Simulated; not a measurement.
**A computed series for Li2S: response to strain**

The reference is Li$_{2}$S in the anti-fluorite structure (space group Fm-3m, No. 225; a = 5.706 Å). Axes: x, y, z lie along the cube axes.

Strains are applied to the cell and any free atomic positions relax.

Calculations: PBE, scalar-relativistic without spin-orbit coupling.

Candidates:
(a) tensor shear ε_xy = +2.00 %
(b) tensor shear ε_xy = +0.29 %
(c) tensor shear ε_xy = +1.14 %
(d) tensor shear ε_xy = +1.71 %

Notes on the quantities. energy relative to the base: free energy F.

Q: Order them by energy relative to the base, lowest first.

A: (b) tensor shear ε_xy = +0.29 % (+0.1 meV/atom), (c) tensor shear ε_xy = +1.14 % (+0.8 meV/atom), (d) tensor shear ε_xy = +1.71 % (+1.9 meV/atom), (a) tensor shear ε_xy = +2.00 % (+2.6 meV/atom)

No phonon test of stability was made.
